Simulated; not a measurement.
## Short convergence ladders for NiB2Mo2 (Immm, 5 atoms in the cell)

```yaml
crystal:
  lattice:
    - [-1.59399, 2.27842, 3.55074]
    - [1.59399, -2.27842, 3.55074]
    - [1.59399, 2.27842, -3.55074]
  atoms:
    - { symbol: Ni, position: [0.00000, 0.00000, 0.00000] }
    - { symbol: B, position: [0.70283, 0.50000, 0.20283] }
    - { symbol: B, position: [0.29717, 0.50000, 0.79717] }
    - { symbol: Mo, position: [0.69947, 0.19947, 0.50000] }
    - { symbol: Mo, position: [0.30053, 0.80053, 0.50000] }
```

Base method: LDA (PW92), default PAW files made with PBE (plane waves).

Base settings: basis.ecutwfc = 420 eV; kpoints.mp_grid.grid = 9 9 9; hamiltonian.xc = lda; hamiltonian.pseudopotentials = {kind: paw} (the program's default PAW files); scf.occupations.method = fermi_dirac; scf.occupations.width = 0.1 eV.

Core times come from one kind of shared machine, to one figure; runs under 30 s give none.

**Zone-centre phonons against the cutoff**

In this ladder: phonons.method = dfpt.

The mesh stays at the base's, so the ladder's end is converged at best in this setting alone.

Frequencies are those of the unrelaxed cell, without the LO-TO term of polar crystals.

Only quantities that move along the ladder and can be compared are tabulated.

```tsv
basis.ecutwfc	highest zone-centre frequency (cm⁻¹)	lowest optical frequency (cm⁻¹)	core time / last (rough)
210 eV	684.8	123.8	0.3
250 eV	605.1	199.0	0.4
295 eV	609.0	196.8	0.5
420 eV	620.8	197.2	0.8
505 eV	620.4	197.2	1
```

Coarsest basis.ecutwfc that holds the highest zone-centre frequency within 1 cm⁻¹ of the last step, with all finer ones: 420 eV; the step before is off by 11 cm⁻¹.

Coarsest basis.ecutwfc that holds the lowest optical frequency within 1 cm⁻¹ of the last step, with all finer ones: 295 eV; the step before is off by 1.8 cm⁻¹.

**Zone-centre phonons against the mesh**

In this ladder: phonons.method = dfpt.

Frequencies are those of the unrelaxed cell, without the LO-TO term of polar crystals.

Only quantities that move along the ladder and can be compared are tabulated.

```tsv
kpoints.mp_grid.grid	highest zone-centre frequency (cm⁻¹)	lowest optical frequency (cm⁻¹)	core time / last (rough)
4 4 4	607.9	212.1	0.04
6 6 6	618.1	190.5	0.10
10 10 10	621.1	195.2	0.4
12 12 12	619.8	195.2	1
```

Coarsest kpoints.mp_grid.grid that holds the highest zone-centre frequency within 10 cm⁻¹ of the last step, with all finer ones: 6 6 6, at about 0.10 of the last step's time; the step before is off by 12 cm⁻¹.

Coarsest kpoints.mp_grid.grid that holds the lowest optical frequency within 10 cm⁻¹ of the last step, with all finer ones: 6 6 6, at about 0.10 of the last step's time; the step before is off by 17 cm⁻¹.

**The force threshold of a relaxation**

On NiB2Mo2 (Imm2, 5 atoms in the cell): one atom moved by 0.15 angstrom.

In this ladder: relax = atoms.

The mesh stays at the base's, so the ladder's end is converged at best in this setting alone.

Only quantities that move along the ladder and can be compared are tabulated.

| relax.f_tol | largest force left (eV/Å) | relaxation steps | core time / last (rough) |
|---|---|---|---|
| 0.2 eV/Å | 0.0387 | 4 | 0.7 |
| 0.05 eV/Å | 0.0382 | 5 | 0.7 |
| 0.02 eV/Å | 0.0152 | 5 | 0.7 |
| 0.005 eV/Å | 0.0018 | 6 | 0.9 |
| 0.001 eV/Å | 0.0001 | 7 | 1 |

Coarsest relax.f_tol that holds the largest force left within 0.005 eV/Å of the last step, with all finer ones: 0.005 eV/Å; the step before is off by 0.015 eV/Å.

On the base run: the starting cell comes from a database of computed structures (which also holds hypothetical and non-ambient phases and stackings), without a prior relaxation at this level. Its lattice was rescaled by up to half a per cent. Spin polarisation is off. In the base run, with a pressure of about -13 GPa the cell is away from its equilibrium volume at this level.

Keys are those of the program.
